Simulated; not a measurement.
Defect migration in rock-salt ZrN: interstitial Cu, neutral cell. The step: several atoms move together, Cu the farthest; the atom moves 2.30 Å along (0.00, 0.50, 0.00) of the unit cell; the moving atom starts with neighbours 4 N at 2.02; 4 Zr at 2.33 Å and ends with 4 N at 2.02; 4 Zr at 2.33 Å. A PBE band (plane-wave PAW, a 3×3×3 k-point mesh shifted by half a step, 64 host sites, 27 SCF runs with any check of the saddle's order, static, no finite-size correction) gives a forward barrier of 0.82 eV. The saddle point's order was not checked, and it lies on a symmetry element of the cell, where a band can be held. Sites that were not tried may lie lower.

Single points at the band's start and saddle point can refine it. Rough cost of one point, in units of the band's mean SCF on the same machine:

```tsv
Level	Cost of one point
PBE, a 4×4×4 k-point mesh shifted by half a step	about 2
r2SCAN at 500 eV, a 3×3×3 k-point mesh shifted by half a step	about 2
```

Q: Which of these move the barrier by more than 0.1 eV, and how far does each move it?

A: Not one does. PBE, a 4×4×4 k-point mesh shifted by half a step: +0.07 eV; r2SCAN at 500 eV, a 3×3×3 k-point mesh shifted by half a step: -0.04 eV. Each functional is compared with PBE at the same k-points.

The program is an electronic-structure code.
